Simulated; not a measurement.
A bare Nb wire along [111], 7 atoms a period, stretched and compressed along its axis from its relaxed period of 2.710 Å, atoms relaxed at each length.

Method: PBE (plane waves to 420 eV, PAW). Mesh 1×1×22. No spin polarisation, so a magnetic state wasn't tested. Periodic along z alone, with about 11 Å of vacuum beside it. An idealised model, cut from the bulk lattice. It keeps the symmetry and period of its start, so it need not be a minimum against all distortions. Values not marked SOC lack spin–orbit coupling. Buckling under compression is shut out by symmetry and the short period. Energies are free energies at a Fermi–Dirac width of 0.05 eV, from the unstrained cell.

| strain (%) | energy (meV a period) | axial force (nN) |
|---|---|---|
| -3.0 | +88 | -3.69 |
| -1.5 | +21 | -1.72 |
| 0.0 | 0 | +0.02 |
| +1.5 | +19 | +1.38 |
| +3.0 | [?] | [?] |
| +6.0 | [?] | [?] |

Complete the blanks.


- +3.0, energy (meV a period): +70
- +3.0, axial force (nN): +2.57
- +6.0, energy (meV a period): +238
- +6.0, axial force (nN): +3.82
